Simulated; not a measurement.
Worked example: self-consistent single point of Cs with every second atom taken out (1 atom in the cell) in the unnamed code.

Method: LDA (PW92), default PAW files made with PBE (plane waves; the unnamed code).

The change in words: 2 x 1 x 1 supercell, one Cs atom taken out, nothing relaxed; kpoints.mp_grid.grid: 8 8 8 → 4 8 8. Reference geometry:
```
CELL_PARAMETERS angstrom
      3.00995    -4.32512     0.00000
      3.00995     4.32512     0.00000
     -2.56721     0.00000     4.40064
ATOMIC_POSITIONS crystal
  Cs 0.00000 0.00000 0.50000
```

Reference input (self-consistent single point, DFT, LDA (PW92), plane waves, default PAW files made with PBE): basis.ecutwfc = 420 eV; kpoints.mp_grid.grid = 8 8 8; hamiltonian.xc = lda; hamiltonian.pseudopotentials = {kind: paw} (the program's default PAW files); scf.occupations.method = gaussian; scf.occupations.width = 0.1 eV. This run's input differs from it in these lines:

Unnamed-code input:
```diff
@@ -3,3 +3,3 @@
   lattice:
-    - [3.00995300, -4.32511600, 0.00000000]
+    - [6.01990600, -8.65023200, 0.00000000]
     - [3.00995300, 4.32511600, 0.00000000]
@@ -7,3 +7,3 @@
   atoms:
-    - { symbol: Cs, position: [0.00000000, 0.00000000, 0.50000000] }
+    - { symbol: Cs, position: [0.50000000, 0.00000000, 0.50000000] }
 basis:
@@ -11,3 +11,3 @@
 kpoints:
-  mp_grid: { grid: [8, 8, 8] }
+  mp_grid: { grid: [4, 8, 8] }
 hamiltonian:
```

Log, with long lists cut:

```
SCF iter   1: F=—  HF=-5504.592204 eV  |F-HF|=—  |Δ(HF+E_count)|=         —  Δρ=1.48e-3  dr2=5.75e-3  ethr=1.77e-3  ⟨swp⟩=6.7  Hψ=10352  notcnv=0
all-band conjugate gradients solve this SCF's bands
preconditioner: auto → LDOS
SCF iter   2: F=—  HF=-5504.592014 eV  |F-HF|=—  |Δ(HF+E_count)|=   1.90e-4  Δρ=4.20e-4  dr2=1.12e-3  ethr=6.38e-5  ⟨swp⟩=2.0  Hψ=2836  notcnv=0
SCF iter   3: F=—  HF=-5504.591969 eV  |F-HF|=—  |Δ(HF+E_count)|=   4.47e-5  Δρ=1.74e-4  dr2=2.63e-4  ethr=1.24e-5  ⟨swp⟩=2.0  Hψ=1688  notcnv=0
SCF iter   4: F=—  HF=-5504.591952 eV  |F-HF|=—  |Δ(HF+E_count)|=   1.74e-5  Δρ=5.27e-5  dr2=1.15e-5  ethr=2.92e-6  ⟨swp⟩=2.4  Hψ=1787  notcnv=0
SCF iter   5: F=—  HF=-5504.591950 eV  |F-HF|=—  |Δ(HF+E_count)|=   1.93e-6  Δρ=6.21e-6  dr2=1.32e-7  ethr=1.28e-7  ⟨swp⟩=1.6  Hψ=1257  notcnv=0
SCF iter   6: F=-5504.591950 eV  HF=-5504.591950 eV  |F-HF|=2.45e-9  |Δ(HF+E_count)|=   4.92e-9  Δρ=1.24e-6  dr2=5.04e-9  ethr=1.11e-9  ⟨swp⟩=7.3  Hψ=7220  notcnv=0
SCF 1 converged in 6 iterations: F = -5504.591950 eV  dr2 = 5.04e-9
Free energy (F): -5504.591950 eV
Internal energy: -5504.585505 eV  (E = F + TS)
E sigma→0 (E₀):  -5504.588727 eV
Entropy (-TS):   -0.006445 eV (-6.445 meV/atom)
Fermi energy:    0.002950 eV
--- Forces (eV/Å), atoms counted from 1 ---
  atom   1  Cs     0.00000000     0.00000000     0.00000000
--- Stress (GPa, compression-positive) ---
       -0.078759      -0.037721      -0.006297
       -0.037721      -0.188067      -0.091961
       -0.006297      -0.091961      -0.154344
  P = ⅓ Tr σ = -0.1404 GPa (-1.404 kbar)
  The stress holds the Pulay correction. Without it, at fixed plane waves, as pw.x and ABINIT print it: P = -0.1405 GPa
```

The run converged in 6 iterations. Against the reference run the free energy rises by 250 meV/atom. With one of the supercell's two atoms gone, this is a Cs lattice at half the density, not an isolated vacancy, so the rise is no converged vacancy formation energy.

The reference cell is a monoclinic (C2/m), slightly distorted form of the bcc lattice, not the ordinary bcc phase of Cs. It comes from a database of computed structures (which also holds hypothetical and non-ambient phases and stackings), without a prior relaxation at this level. Its lattice was rescaled by up to half a per cent.
